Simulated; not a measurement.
## The (320) surface of fcc Cu in its 1x1 cell, outermost plane spacing 0.50 Å in the ideal cut

Computed with PBE (plane waves to 420 eV, PAW).

Set-up: 21 atoms, 10.1 Å thick at the start (thin: gaps and levels are the slab's own); mesh 11x6x1; 0.1 eV smearing; dipole correction on; all atoms relaxed; held to the part of the start's symmetry that mesh and held atoms allow; no spin, no spin-orbit, no U.

The surface energy (mean of both faces) is 1.63 J/m^2, the surface energy before relaxation is 1.68 J/m² and the work function of the top face comes out as 4.37 eV. The energy released by relaxation comes out as 0.15 eV and the cost is around 27 core-minutes (rough).
